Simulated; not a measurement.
For AlP in the zinc blende structure at 775 K, the quasi-harmonic free energy with DFT at the LDA level gives a volume expansion coefficient α_V = 14.23 × 10⁻⁶ K⁻¹, an isothermal bulk modulus B_T = 82.22 GPa, a molar volume V_m = 24.436 cm³/mol and C_V = 48.40 J/(mol K). Dynamical quadrupoles are not included, which affects long acoustic waves in this non-centrosymmetric crystal.

Task: Work out the Grüneisen parameter, C_P and the adiabatic bulk modulus.

Result: γ = α_V B_T V_m / C_V = 0.59. C_P − C_V = α_V² B_T V_m T = 0.32 J/(mol K), so C_P = 48.72 J/(mol K). B_S = B_T C_P/C_V = B_T (1 + α_V γ T) = 82.8 GPa.
